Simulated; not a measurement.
# Harmonic thermodynamics of AgBr in the rock salt structure

Per mole of formula units at the relaxed static volume; finite displacements on a 6×6×6 mesh, PBEsol functional, plane-wave PAW, k mesh 6×6×6; sums on an interpolated 12×12×12 mesh.  Zero-point energy 2.76 kJ/mol.

| T (K) | F_vib (kJ/mol) | S (J/mol/K) | C_V (J/mol/K) |
|---|---|---|---|
| 100 | 0.26 | 53.1 | 44.4 |
| 150 | -2.89 | 71.8 | 47.3 |
| 200 | -6.84 | 85.6 | 48.4 |
| 250 | -11.41 | 96.5 | 48.9 |
| 300 | -16.46 | 105.4 | 49.2 |
| 400 | ___ | ___ | ___ |
| 600 | -53.81 | 139.7 | 49.7 |
| 800 | -83.25 | 154.0 | 49.8 |
| 1000 | -115.21 | 165.1 | 49.8 |

Task: What belongs in the gaps?

Result: 
- 400, F_vib (kJ/mol): -27.74
- 400, S (J/mol/K): 119.6
- 400, C_V (J/mol/K): 49.5

Whether this phase is the stable one at each condition was not tested.
